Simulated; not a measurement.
C on the O site in corundum: one set of geometries, relaxed with PBE, evaluated (PAW, plane waves to 420 eV, 500 eV under r2SCAN) with PBE, r2SCAN.

Cell and caveats: 120-site cell; 2×2×2 Γ-centred k-points; start: the O site; charged states image-corrected; total moments 1 μB at charges +1 and −1, 2 μB at 0 and none at −2; a quartet (3 μB) at +1 wasn't tried, so ε(+1/0) holds for the doublet; not converged in cell size; flagged in the runs: a host whose relaxation on this sampling wasn't shown to rest.

```json
[
 {"quantity": "host gap (eV)", "PBE": "5.85", "r2SCAN": "6.73"},
 {"quantity": "ε(+1/0) above the VBM (eV)", "PBE": "1.37", "r2SCAN": "1.49"},
 {"quantity": "ε(0/−1) above the VBM (eV)", "PBE": "2.56", "r2SCAN": "2.96"},
 {"quantity": "ε(−1/−2) above the VBM (eV)", "PBE": "4.19", "r2SCAN": "4.77"},
 {"quantity": "largest moment on one atom at charge +1 (μB)", "PBE": "0.45", "r2SCAN": "0.47"},
 {"quantity": "neutral formation energy against graphite, O2 molecule in a box (eV)", "PBE": "9.50", "r2SCAN": "9.67"},
 {"quantity": "largest moment on one atom at charge 0 (μB)", "PBE": "0.88", "r2SCAN": "0.93"},
 {"quantity": "largest moment on one atom at charge −1 (μB)", "PBE": "0.41", "r2SCAN": "0.43"}
]
```

PBE narrows the gap by 0.88 eV against r2SCAN, the highest level run, and puts the levels 0.37 eV lower above the valence-band maximum on average.

The program is a first-principles code.
